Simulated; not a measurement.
**By hand: formation energy of the neutral V_O in NiO (distorted rock salt, R-3m)**

This concerns the formation energy of the neutral V_O in NiO (distorted rock salt, R-3m). Reaction: 32 NiO (distorted rock salt) → cell A + 1/2 O2 (gas).

A: a supercell of 64 sites of NiO (distorted rock salt, R-3m) with one empty O site amid 6 Ni; spin state with PBE: moments up on 16 and down on 16 atoms, net moment 0.0 μB a cell.

Setting: static, neutral cells (PAW) whose structures rest at the PBE level. The program runs with its PAW set soft_1. Larger cells are relaxed from a start prepared with the learned potential CHGNet, on a coarser mesh till forces fall under 0.03 eV/Å, which some starts already meet. A dispersion term (D3(BJ), or D4 for r2SCAN) was computed beside these levels and is taken off wherever the name lacks it. Space groups of crystals are read within 0.01 Å. The d electrons get no Hubbard U. No search over spin orders was made beyond those shown. Mesh and cell size may move defect energies by 0.1 eV or more. The value holds for the reservoirs listed; other chemical potentials shift it. Cell A has symmetry R-3m within 0.02 Å and got no random move, so less symmetric positions, which may lie lower, weren't tried.

Total energies of the cells in eV, at zero smearing width. They compare only within one column; the weights balance every element.

```
cell                       atoms  weight            PBE
-------------------------  -----  ------  -------------
A: NiO:V_O                    63      +1  -204422.73677
NiO (distorted rock salt)     64      −1  -204990.16287
O2 (gas)                       2    +1/2    -1129.95062
```

PBE: (-204422.73677) − (-204990.16287) + 1/2 × (-1129.95062) = 2.451 eV.

What follows from the PBE value: The value above is the O-rich limit, with O2 (gas) as reservoir. The host forms with -0.62 eV/atom at this level, so before it gives way to its other element Δμ(O) can go down to -0.62 × 2 = -1.24 eV (other compounds may narrow the range). The defect releases 1 O, so the O-poor limit is 2.45 + 1 × (-1.24) = 1.21 eV.
